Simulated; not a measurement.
# What Li interstitial (started 2.01 Å from the nearest host atom), symmetric start does to ZnO

Start from a 16-atom supercell of ZnO in the wurtzite structure (space group P6_3mc, No. 186; a = 3.2796 Å, c = 5.2933 Å) at its relaxed geometry.

The change: one Li atom is added in an open site, starting 2.01 Å from the nearest host atom, atoms relaxed at fixed cell.

Computed with PBE, without spin-orbit coupling. k-mesh 6×6×6 (Γ-centred); smearing 0.01 eV (Fermi–Dirac).

```csv
quantity,base,changed,shift
pressure,0.0 GPa,5.6 GPa,+5.6 GPa
final site of the added atom,–,3 O at 1.93 Å (trigonal pyramidal),–
```

Final structure:

```yaml
crystal:
  lattice:
    - [6.55919, 0.00000, 0.00000]
    - [-3.27960, 5.68043, 0.00000]
    - [3.27960, 5.68043, 5.29330]
  atoms:
    - { symbol: Zn, position: [0.34963, 0.17682, 0.97756] }
    - { symbol: Zn, position: [0.34963, 0.69525, 0.97756] }
    - { symbol: Zn, position: [0.79366, 0.12699, 0.03968] }
    - { symbol: Zn, position: [0.86806, 0.69525, 0.97756] }
    - { symbol: Zn, position: [0.62900, 0.80519, 0.51861] }
    - { symbol: Zn, position: [0.68223, 0.34889, 0.48444] }
    - { symbol: Zn, position: [0.15759, 0.80519, 0.51861] }
    - { symbol: Zn, position: [0.15759, 0.33378, 0.51861] }
    - { symbol: O, position: [0.72931, 0.56377, 0.60515] }
    - { symbol: O, position: [0.72931, 0.06038, 0.60515] }
    - { symbol: O, position: [0.17132, 0.50465, 0.66201] }
    - { symbol: O, position: [0.22592, 0.06038, 0.60515] }
    - { symbol: O, position: [0.05162, 0.21047, 0.13068] }
    - { symbol: O, position: [0.05672, 0.72339, 0.10995] }
    - { symbol: O, position: [0.52817, 0.21047, 0.13068] }
    - { symbol: O, position: [0.52817, 0.68703, 0.13068] }
    - { symbol: Li, position: [0.24048, 0.24048, 0.25952] }
```

In so small a cell the defect repeats every few ångströms: this is an ordered compound, not a dilute defect. The mesh was chosen for an insulator and is coarse for the gapless case. The defect started on the symmetric site and kept its symmetry, so it may sit on a saddle. Seeded moments were not kept for Li interstitial (started 2.01 Å from the nearest host atom). The defect cell is spin-polarised and ends with 0.0 μB.
